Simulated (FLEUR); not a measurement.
Input and output of a self-consistent single point for YMg (P-3m1, 4 atoms in the cell) (FLEUR).

Method: LDA (Vosko-Wilk-Nusair), all-electron FLAPW (FLEUR), scalar-relativistic valence with spin-orbit coupling in second variation in FLEUR.

```
CELL_PARAMETERS angstrom
      3.41705     0.00000     0.00000
     -1.70853     2.95925     0.00000
      0.00000     0.00000    11.24178
ATOMIC_POSITIONS crystal
  Y  0.66667 0.33333 0.87089
  Y  0.33333 0.66667 0.12911
  Mg 0.33333 0.66667 0.61802
  Mg 0.66667 0.33333 0.38198
```

Reference input (self-consistent single point, DFT, LDA (Vosko-Wilk-Nusair), all-electron FLAPW (FLEUR), scalar-relativistic valence): Kmax = 3.8 1/bohr; GmaxXC = 11.4 1/bohr; xcFunctional = vwn; jspins = 1; l_soc = F; mode = gauss; fermiSmearingEnergy = 0.00734986 Htr; mesh (inpgen div1-3) = 8 8 2; inpgen gamma flag = true; Gmax = 11.4 1/bohr; numbands = 0; maxIterBroyd = 15. This run's input differs from it in these lines:

```diff
@@ -18,2 +18,3 @@
 &kpt div1=8 div2=8 div3=2 gamma=t /
+&soc 0.0 0.0 /
 &end /
@@ -31,5 +32,5 @@
       <magnetism jspins="1"/>
-      <soc l_soc="F" theta="0.0" phi="0.0" spav="F"/>
+      <soc l_soc="T" theta="0.0" phi="0.0" spav="F"/>
       <expertModes spex="0" secvar="F"/>
-      <geometryOptimization l_f="T" forcealpha="1.0" forcemix="BFGS" epsdisp="0.00001" epsforce="0.00001"/>
+      <geometryOptimization l_f="F" forcealpha="1.0" forcemix="BFGS" epsdisp="0.00001" epsforce="0.00001"/>
       <ldaU l_linMix="F" mixParam="0.05" spinf="1.0"/>
```

The program printed (abridged):

```
 Iteration:     1   Distance:       4.42038968 me/bohr^3
 Iteration:     2   Distance:       2.38952258 me/bohr^3
 Iteration:     3   Distance:       2.07489550 me/bohr^3
 Iteration:     4   Distance:       2.01575742 me/bohr^3
 Iteration:     5   Distance:       0.62453004 me/bohr^3
   [... 10 lines left out ...]
 Iteration:    16   Distance:       0.00004982 me/bohr^3
 Iteration:    17   Distance:       0.00004489 me/bohr^3
 Iteration:    18   Distance:       0.00001375 me/bohr^3
 Iteration:    19   Distance:       0.00000694 me/bohr^3
 Run finished successfully
 Stop message:
   all done

[file out, last iteration]
             iter=     19
[...]
          total density-effective poten   -1.1586212218E+04
          total charge density-energy d   -2.4296271571E+02
 Updated energy parameters for spin:           1
[...]
 fermi energy and band-weighting factors:
   [... 14 lines left out ...]

[...]
FERMIE:
          first approx. to ef    (T=0)  :   0.191428 htr   (energy of the highest occ. eigenvalue)
          number of occ. states  (T=0)  :       1010
          first approx. to seigv (T=0)  : -77.022129 htr
          sum of weights of occ. states :  42.000000
          sum of semicore charge        :   0.000000 e
          fermi energy=   0.19173 har   work function=  -5.21731 ev
          number of valence electrons=  84.00000
   [... lines left out ...]
          total moment                 =     0.00000
 Direct bandgap for spin            1 :    2.1367613794307239E-003  Htr
   [... lines left out ...]
          total charge  =   41.995058
               n    l     j    energy       weight
   [... 6 lines left out ...]
          atom type    1  (spin 1)
          0.00000537  electrons lost from core.
               n    l     j    energy       weight
          atom type    2  (spin 1)
          0.00000000  electrons lost from core.
          total charge for spin  1=  101.995058
          interst. ch
```

The run converged in 19 iterations. 

The starting cell comes from a database of computed structures (which also holds hypothetical and non-ambient phases and stackings), without a prior relaxation at this level. Values depend on the basis (sphere radii, cutoffs, local orbitals), which need not be converged. The log's line on a gap gives a spacing of levels on this mesh, which the program prints for metals too.

Cost on one core of a shared machine: roughly 90 s.
